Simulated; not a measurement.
Unnamed-code run on Nb (Im-3m, 1 atom in the cell): self-consistent single point.

Method of the run: PBE with spin-orbit coupling, PAW files (plane waves; the unnamed code).

```yaml
crystal:
  lattice:
    - [-1.65649, 1.65649, 1.65649]
    - [1.65649, -1.65649, 1.65649]
    - [1.65649, 1.65649, -1.65649]
  atoms:
    - { symbol: Nb, position: [0.00000, 0.00000, 0.00000] }
```

Reference input (self-consistent single point, DFT, PBE, plane waves, PAW files): basis.ecutwfc = 420 eV; kpoints.mp_grid.grid = 9 9 9; hamiltonian.xc = pbe; hamiltonian.pseudopotentials = {kind: paw} (an earlier, softer set of the program's PAW files); scf.occupations.method = fermi_dirac; scf.occupations.width = 0.05 eV. This run's input differs from it in these lines:

Unnamed-code input:
```diff
@@ -13,3 +13,6 @@
   xc: pbe
-  pseudopotentials: { paw: { folder: ./paw }, kind: paw }
+  pseudopotentials: { paw: { folder: ./paw }, kind: paw_fr }
+magnetization:
+  noncollinear: true
+  spin_orbit: true
 scf:
```

Output, abridged:

```
SCF iter   1: F=—  HF=-4553.782197 eV  |F-HF|=—  |Δ(HF+E_count)|=         —  Δρ=7.65e-2  dr2=1.20e0  dr2_m=0.00e0 (ungated)  ethr=3.10e-3  |M|=0.00e0 ∫|m|=0.00e0 μB  |m|>n=0.0e0 m-floor=0.0e0 τ_xc=0.0e0  β_m=0.30  ⟨swp⟩=6.9  Hψ=2074  notcnv=0  defer=4
all-band conjugate gradients solve this SCF's bands
preconditioner: auto → none
   [... lines left out ...]
SCF iter   6: F=—  HF=-4553.330809 eV  |F-HF|=—  |Δ(HF+E_count)|=   2.39e-7  Δρ=1.70e-5  dr2=5.98e-8  dr2_m=0.00e0 (ungated)  ethr=7.69e-10  |M|=0.00e0 ∫|m|=0.00e0 μB  |m|>n=0.0e0 m-floor=0.0e0 τ_xc=0.0e0  β_m=0.72  ⟨swp⟩=8.9  Hψ=1874  notcnv=0
SCF iter   7: F=-4553.330809 eV  HF=-4553.330809 eV  |F-HF|=7.22e-10  |Δ(HF+E_count)|=   2.14e-8  Δρ=2.74e-6  dr2=1.25e-9  dr2_m=0.00e0 (ungated)  ethr=4.60e-10  |M|=0.00e0 ∫|m|=0.00e0 μB  |m|>n=0.0e0 m-floor=0.0e0 τ_xc=0.0e0  ⟨swp⟩=1.4  Hψ=1102  notcnv=0
SCF 1 converged in 7 iterations: F = -4553.330809 eV  dr2 = 1.25e-9
Magnetization: |M| = 0.0000 μB,  M = (+0.0000, +0.0000, +0.0000) μB
Absolute magnetization: 0.0000 μB (∫|m|)
  site 0: m = (+0.0000, +0.0000, +0.0000) μB, |m| = 0.0000 μB  (R = 1.18 Å)
Free energy (F): -4553.330809 eV
Internal energy: -4553.318678 eV  (E = F + TS)
E sigma→0 (E₀):  -4553.324743 eV
Entropy (-TS):   -0.012130 eV (-12.130 meV/atom)
Fermi energy:    17.604614 eV
--- Forces (eV/Å), atoms counted from 1 ---
  atom   1  Nb     0.00000000    -0.00000000     0.00000000
--- Stress (GPa, compression-positive) ---
       -0.693847       0.000000      -0.000000
       -0.000000      -0.693847      -0.000000
        0.000000       0.000000      -0.693847
  P = ⅓ Tr σ = -0.6938 GPa (-6.938 kbar)
  The stress holds the Pulay correction. Without it, at fixed plane waves, as pw.x and ABINIT print it: P = -0.7194 GPa
```

The run converged in 7 iterations. Against the reference run the pressure hardly changes (-0.72 to -0.69 GPa).

The starting cell comes from a database of computed structures (which also holds hypothetical and non-ambient phases and stackings), without a prior relaxation at this level. Its lattice was rescaled by a random factor within 2.5 % of one. The unnamed code's pressure includes its estimate of the finite-basis (Pulay) stress.
